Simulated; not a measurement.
Cell and atoms of amorphous hafnia (Hf$_{16}$O$_{32}$):

```xyz
48
Lattice="8.7464 0.0000 0.0000 0.0000 8.7464 0.0000 0.0000 0.0000 8.7464" Properties=species:S:1:pos:R:3 pbc="T T T"
Hf     6.6432     4.8817     3.3310
Hf     6.0070     7.9150     3.1429
Hf     4.3974     0.7024     6.4742
Hf     5.1467     6.2746     8.7410
Hf     8.3717     3.7601     8.0904
Hf     2.7644     0.0245     0.6184
Hf     3.5644     6.5856     5.0889
Hf     1.7490     5.5191     1.9430
Hf     7.3475     6.4386     6.3003
Hf     1.1552     0.8713     6.5055
Hf     0.6428     8.0169     3.7355
Hf     5.4297     2.3917     0.7080
Hf     1.0989     4.0415     4.9398
Hf     4.8111     3.9367     6.4756
Hf     7.8261     8.6765     0.7559
Hf     3.0656     2.0387     3.3972
O      0.4550     7.0943     1.8106
O      3.5888     1.7825     1.3664
O      8.6654     8.1790     5.7648
O      4.4991     4.2812     8.5406
O      5.7666     0.3783     1.4621
O      7.8276     0.2203     2.8576
O      6.9726     7.6099     7.9921
O      2.8110     1.4165     7.5475
O      1.7526     6.2612     4.0138
O      5.1044     8.4123     4.8654
O      2.9957     4.6907     5.7715
O      6.3665     4.4205     5.2604
O      3.2181     6.6504     1.0576
O      2.2452     0.1743     2.7106
O      5.5248     2.1486     7.3388
O      7.3835     6.7517     4.1936
O      8.5849     4.3893     3.4136
O      5.7674     3.4228     2.3264
O      4.2850     8.1534     8.1070
O      4.1878     2.3097     5.0808
O      0.8826     0.1341     8.5144
O      4.7724     6.1688     3.6133
O      2.4367     3.8726     3.1175
O      5.0157     6.1574     6.5725
O      1.4210     1.8844     4.5761
O      0.1847     5.2514     6.3908
O      0.9923     4.4104     0.5249
O      0.3172     2.7272     6.5372
O      6.8350     4.9920     7.9473
O      2.6227     8.3695     5.6153
O      6.3440     6.4230     1.6826
O      7.5777     2.0476     0.3161
```

All values below come from PBE, scalar-relativistic without spin-orbit coupling (plane waves to 420 eV, PAW).

The cell was made by melting and quenching with the CHGNet potential and then relaxed with DFT. O atoms were pushed apart under 1.9 Å during the dynamics, to hinder bonds among them. The hot cell started wider than the set density and was brought back towards it in steps. It is the lowest in DFT energy of 4 quenches. It is a model cell: composition and starting density were chosen by hand, and all elements were melted together. No dispersion term was used. Its density started from a set value of 8.36 and ended at 8.36 g/cm³. Cooling (nominally 240 K/ps over its main leg) ran many orders faster than in experiment, which tends to leave more defects and strain. One small periodic cell is one sample of the glass; other quenches scatter about these values. The volume was held where the preparation left it, at a PBE pressure of -2.1 GPa (tension). Stress components on the final sampling reach 4.1 GPa.

Bonds are counted up to Hf-Hf 3.34 Å, Hf-O 2.92 Å, O-O 1.58 Å. Two cations that share two anions don't count as bonded, nor two that share one unless they lie closer than Hf-Hf 3.25 Å.

Question: Give the coordination numbers, mean bond lengths and angles.

Answer: 
- Mean coordination of Hf by anions = 6.31 (2 with 5, 8 with 6, 5 with 7, 1 with 8)
- Mean coordination of O = 3.16 (2 with 2, 23 with 3, 7 with 4)
- Mean Hf-O bond = 2.168 Å (spread 0.180 Å, 101 counted)
- Bond angle at Hf = mean 101.8°, spread 29.0°
- Bond angle at O = mean 114.0°, spread 20.0°

Question: List the pairs of like atoms that count as bonded by the rules above.

Answer: There are none by these rules.
